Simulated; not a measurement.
Structures of equal composition on the (100) surface of rock-salt TiN: W on all Ti sites of the second plane; W on all Ti sites of the top plane. The slabs share one bottom face, and each structure is named by its start. These are constructed structures in small cells; real faces may alloy, dewet or reconstruct in larger ones, and not all known structures of the face are among them. Slabs of about 10 Å with all that they carry, Fermi-Dirac smearing of 0.1 eV. Bottom of the slabs: a bare face, its two planes held. Relaxed from the named starts with such symmetry as they have, on meshes of like density; energies extrapolated to zero smearing; no spin-orbit coupling, no U. Spin-polarised runs, if any, are marked in brackets, and their order is one that fits the cell; the others ran without spin.

Host crystal: rock-salt TiN, a metal or without a clear band gap (PBE).

All values below come from r2SCAN, at the PBE geometry (plane waves to 500 eV, PAW).

Question: Order them by energy per 1x1 cell (lowest first) at the level r2SCAN, at the PBE geometry.

Answer: W on all Ti sites of the top plane (0.000 eV), W on all Ti sites of the second plane (0.234 eV)
